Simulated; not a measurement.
Terminations of the (110) surface of bcc Ta, measured from the surface 'clean 1x1'. Atoms come from or go to: Ag: fcc Ag, Au: fcc Au, Co: hcp Co, ferromagnetic, Ga: alpha gallium, In: tetragonal indium, Mn: fcc-type Mn, layered antiferromagnet, Nb: bcc Nb, Os: hcp Os, Ru: hcp Ru, S: ⅛ S8(g), Sb: rhombohedral Sb, Ta: bcc Ta. ΔE is the energy of forming the row's surface from that one (negative: more stable at these reservoirs); the vacuum level's shift is aligned on the shared bottom. No zero-point or thermal terms. These are constructed structures in small cells; real faces may alloy, dewet or reconstruct in larger ones, and not all known structures of the face are among them. Slabs of about 11 Å with all that they carry, Fermi-Dirac smearing of 0.1 eV. Bottom of the slabs: a bare face, its two planes held. Relaxed from the named starts with such symmetry as they have, on meshes of like density; energies extrapolated to zero smearing; no spin-orbit coupling, no U. Spin-polarised runs, if any, are marked in brackets, and their order is one that fits the cell; the others ran without spin. A dash marks a value that is undefined for that row (no clear gap, or no work function of a gapped slab) or was not read reliably on its mesh.

These are PBE (plane waves to 420 eV, PAW) values and carry that method's errors.

```
surface                                                                                                 atoms added per 1x1  ΔE per 1x1 (eV)  shift of the vacuum level (eV)  work function (eV)
------------------------------------------------------------------------------------------------------  -------------------  ---------------  ------------------------------  ------------------
a layer of Nb in place of the second plane                                                                     +1 Nb, -1 Ta             0.03                           -0.02                4.70
a cell of two sites (a+b, b-a) layer of S, one a cell, on the site that continues the host's stacking                +0.5 S            -1.56                            0.54                5.27
a layer of Au in place of the second plane                                                                     +1 Au, -1 Ta       (withheld)                            0.22                4.96
a cell of two sites (a+b, b-a) surface alloy, Mn on one Ta site of the top plane [spin, 1.9 μB a cell]     +0.5 Mn, -0.5 Ta             0.04                           -0.46                4.26
a pseudomorphic layer of Mn in the host's stacking [spin, 3.2 μB a cell]                                              +1 Mn             0.12                           -1.16                3.57
a pseudomorphic layer of Ga in the host's stacking                                                                    +1 Ga       (withheld)                           -0.17                4.56
a cell of two sites (a+b, b-a) surface alloy, Sb on one Ta site of the top plane                           +0.5 Sb, -0.5 Ta       (withheld)                           -0.85                3.89
a cell of two sites (a+b, b-a) surface alloy, In on one Ta site of the top plane                           +0.5 In, -0.5 Ta            -0.31                           -0.32                4.41
a layer of Ag in place of the second plane                                                                     +1 Ag, -1 Ta       (withheld)                            0.22                4.96
a layer of Co in place of the second plane [spin, 0.3 μB a cell]                                               +1 Co, -1 Ta       (withheld)                           -0.06                4.66
a layer of Ru in place of the second plane                                                                     +1 Ru, -1 Ta            -0.17                           -0.15                4.57
a layer of Os in place of the second plane                                                                     +1 Os, -1 Ta            -0.04                           -0.18                4.55
```

Problem. Fill in the missing entries.

Solution. 
- a layer of Au in place of the second plane, ΔE per 1x1 (eV): 0.33
- a pseudomorphic layer of Ga in the host's stacking, ΔE per 1x1 (eV): -0.81
- a cell of two sites (a+b, b-a) surface alloy, Sb on one Ta site of the top plane, ΔE per 1x1 (eV): -0.71
- a layer of Ag in place of the second plane, ΔE per 1x1 (eV): 0.91
- a layer of Co in place of the second plane [spin, 0.3 μB a cell], ΔE per 1x1 (eV): 0.23
